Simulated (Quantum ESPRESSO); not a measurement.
Quantum ESPRESSO run on a (110) slab of CsO2 (cut from a parent of space group no. 139; 6 atoms in the cell): self-consistent single point.

Method: PBEsol, GBRV 1.5 ultrasoft (PBESOL) pseudopotentials (plane waves; Quantum ESPRESSO).

The change in words: vacuum of 6 angstrom (first run: 14 Å); tstress: true → default; tefield: default → true; dipfield: default → true; edir: default → 3; emaxpos: default → 0.97; eopreg: default → 0.05; and 1 further keys. Reference geometry:
```
CsO2
1.0
    4.77701     0.00000     0.00000
   -4.01346     4.71560     0.00000
    0.00000     0.00000    17.09609
Cs O
2 4
Direct
  0.00000   0.50000   0.40945
  0.00000   0.00000   0.59055
  0.81532   0.90766   0.40945
  0.18468   0.09234   0.40945
  0.81532   0.40766   0.59055
  0.18468   0.59234   0.59055
```

Reference input (self-consistent single point, DFT, PBEsol, plane waves, GBRV 1.5 ultrasoft (PBESOL) pseudopotentials): ecutwfc = 40 Ry; ecutrho = 200 Ry; occupations = smearing; smearing = fermi-dirac; degauss = 0.0073499 Ry; mixing_mode = local-TF; potentials = {Cs: cs_pbesol_v1.uspp.F.UPF, O: o_pbesol_v1.2.uspp.F.UPF}; K_POINTS = automatic 4 4 1 0 0 0; conv_thr = 1e-08 Ry; mixing_beta = 0.5. This run's input differs from it in these lines:

```diff
@@ -6,3 +6,4 @@
     tprnfor = .true.
-    tstress = .true.
+    tefield = .true.
+    dipfield = .true.
 /
@@ -17,2 +18,6 @@
     degauss = 0.0073499
+    edir = 3
+    emaxpos = 0.970
+    eopreg = 0.05
+    eamp = 0.0
 /
@@ -29,10 +34,10 @@
   -4.0134630365     4.7155959689     0.0000000000
-   0.0000000000     0.0000000000    17.0960890000
+   0.0000000000     0.0000000000     9.0961020000
 ATOMIC_POSITIONS {angstrom}
-Cs    2.7702815360    2.3577979578    6.9999936410
-Cs    0.0000000000    0.0000000000   10.0960953590
-O     0.2519344236    4.2801578154    6.9999936410
-O     0.5116155941    0.4354381268    6.9999936410
-O     2.2586659419    1.9223598309   10.0960953590
-O    -1.4951159242    2.7932361113   10.0960953590
+Cs   -2.0067315183    2.3577979845    3.0000035928
+Cs    0.0000000000    0.0000000000    6.0960984072
+O     0.2519344236    4.2801578154    3.0000035928
+O     0.5116155941    0.4354381268    3.0000035928
+O     2.2586659419    1.9223598309    6.0960984072
+O    -1.4951159242    2.7932361113    6.0960984072
 K_POINTS {automatic}
```

The program printed (abridged):

```
     Self-consistent Calculation

     iteration #  1     ecut=    40.00 Ry     beta= 0.50

     Adding external electric field

     Computed dipole along edir(3) :
        Dipole                0.0491 Ry au,          0.1248 Debye
        Dipole field          0.0004 Ry au,

        Potential amp.       -0.0146 Ry
        Total length         16.3297 bohr

     total energy              =    -254.47269785 Ry
     estimated scf accuracy    <       0.67229079 Ry

     iteration #  2     ecut=    40.00 Ry     beta= 0.50

     Adding external electric field

     Computed dipole along edir(3) :
   [... lines left out ...]
        Dipole                0.0022 Ry au,          0.0055 Debye
        Dipole field          0.0000 Ry au,

        Potential amp.       -0.0006 Ry
        Total length         16.3297 bohr

     total energy              =    -254.46850696 Ry
     estimated scf accuracy    <       0.00000001 Ry

     iteration # 16     ecut=    40.00 Ry     beta= 0.50

     Adding external electric field

     Computed dipole along edir(3) :
        Dipole                0.0024 Ry au,          0.0060 Debye
        Dipole field          0.0000 Ry au,

        Potential amp.       -0.0007 Ry
        Total length         16.3297 bohr
     End of self-consistent calculation

     the Fermi energy is     1.8523 ev

!    total energy              =    -254.46850696 Ry
     estimated scf accuracy    <          1.9E-09 Ry
     smearing contrib. (-TS)   =      -0.02592194 Ry
     internal energy E=F+TS    =    -254.44258502 Ry

     electric field correction =       0.00000005 Ry

     convergence has been achieved in  16 iterations

     Forces acting on atoms (cartesian axes, Ry/au):

     atom    1 type  1   force =     0.00000008   -0.00000019    0.00349114
     atom    2 type  1   force =     0.00000013   -0.00000007   -0.00355139
     atom    3 type  2   force =     0.00747894    0.00636551    0.00321987
     atom    4 type  2   force =    -0.00747916   -0.00636522    0.00321988
     atom    5 type  2   force =     0.00741452    0.00631025   -0.00318982
     atom    6 type  2   force =    -0.00741452   -0.00631028   -0.00318968

     Total force =     0.021175     Total SCF correction =     0.000088

   JOB DONE.
```

The run converged in 16 iterations. Against the reference run the free energy hardly moves (within 1 meV/atom) and the largest force goes from 0.249 to 0.266 eV/Å. The full log also holds: “c_bands:  1 eigenvalues not converged”.

The starting cell comes from a database of computed structures (which also holds hypothetical and non-ambient phases and stackings), without a prior relaxation at this level. The slab is cut from that crystal, and its faces are unrelaxed. Its lattice was rescaled by up to half a per cent. Spin polarisation is off, though CsO2 is a superoxide, whose O2⁻ ions each carry an unpaired electron even in the bulk. The run thus describes a non-magnetic state, not the magnetic ground state, and its lack of a gap shouldn't be taken as a property of the material.

Cost on one core of a shared machine: roughly 50 s.
